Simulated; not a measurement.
A computed series for Mo: pressure series

Take Mo in the bcc (W type) structure (space group Im-3m, No. 229) as the base.

```
Mo
1.0
   -1.58037     1.58037     1.58037
    1.58037    -1.58037     1.58037
    1.58037     1.58037    -1.58037
Mo
1
Direct
  0.00000   0.00000   0.00000
```

Cell and atoms are relaxed at each pressure.

Levels (PAW): PBE (420 eV, no SOC); r2SCAN (500 eV, spin-orbit coupling left out).

The base cell above is that of PBE; each level relaxes its own structures.

| case | lattice parameter a, PBE | lattice parameter a, r2SCAN |
|---|---|---|
| P = −2 GPa | 3.169 Å | 3.159 Å |
| P = −1 GPa | 3.165 Å | 3.155 Å |
| P = 1.8 GPa | 3.154 Å | 3.144 Å |
| P = 4.2 GPa | 3.144 Å | 3.135 Å |
| P = 9 GPa | 3.127 Å | 3.118 Å |
| P = 18 GPa | 3.097 Å | 3.090 Å |
| P = 30 GPa | 3.063 Å | 3.056 Å |
| P = 45 GPa | 3.025 Å | 3.020 Å |
| P = 60 GPa | 2.993 Å | 2.988 Å |

PBE lies above r2SCAN in every row, by about 0.005 Å to 0.010 Å. They put the cases in the same order.

Relaxations keep the symmetry of their start, so a distortion to a lower symmetry or another phase is not found. Real Mo stays bcc at room temperature over the compressions listed here.
